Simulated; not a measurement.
How the equilibrium lattice constant a of GeSe (model structure, from the NiAs type, P6₃/mmc, No. 194) moves with the method

No measured value is used here.

Task: Put these levels in order of the equilibrium lattice constant a that they give for GeSe (model structure, from the NiAs type, P6₃/mmc, No. 194), smallest first: LDA, PBE, PBE-D3(BJ), PBEsol.

Result: LDA (3.803 Å), PBEsol (3.840 Å), PBE-D3(BJ) (3.857 Å), PBE (3.935 Å)

In the PBE-D3(BJ) run an interatomic distance lies near a switch of the dispersion term, which can move the cell.

The program's density-functional and Hartree–Fock values are scalar-relativistic unless marked +SOC, with PAW data made under PBE.

A model structure was made by putting elements into a prototype or built by hand; it is no filed structure, need not be a known phase, and can be a saddle point held by its symmetry.
